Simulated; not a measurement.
Base system: CsPbBr3 in the cubic perovskite structure (space group Pm-3m, No. 221; a = 6.003 Å). Axes: x, y, z lie along the cube axes.

The values are results of DFT with PBE, PAW potentials and a 420 eV plane-wave cutoff, no spin-orbit coupling, not measurements.

Base values:

```
Item               Result
---------  --------------
Hole mass  0.18 mₑ (at R)
Band gap          1.78 eV
```

The change: uniaxial strain ε_zz = +3.00 %, all other strain components held at zero, atoms relaxed at fixed cell.

**Question.** Predict the new electron mass.

**Answer.** The electron mass amounts to 0.10 mₑ along z, 0.84 mₑ across (at R).

**Question.** How does this affect the stress?

**Answer.** The stress (xx, yy, zz, yz, xz, xy; compression positive) is (-0.19, -0.19, -1.06, 0.00, 0.00, 0.00) GPa.

**Question.** Estimate the effect on the hole mass.

**Answer.** The hole mass goes from 0.18 mₑ (at R) to 0.23 mₑ along z, 0.18 mₑ across (at R).

**Question.** Predict the new energy relative to the base.

**Answer.** The energy increases by 4.6 meV/atom.

**Question.** How does this affect the band gap?

**Answer.** The band gap falls by 0.02 eV to 1.76 eV.

Spin-orbit coupling, missing from the scalar runs, can matter with Pb. Masses are band curvatures over ±0.01 Å⁻¹ around the edge. Whether these cells are dynamically stable was not tested. Many cubic perovskites are stable only at high temperature; tilts and polar distortions were not tested. This is not the structure that CsPbBr3 has at room temperature and ambient pressure.
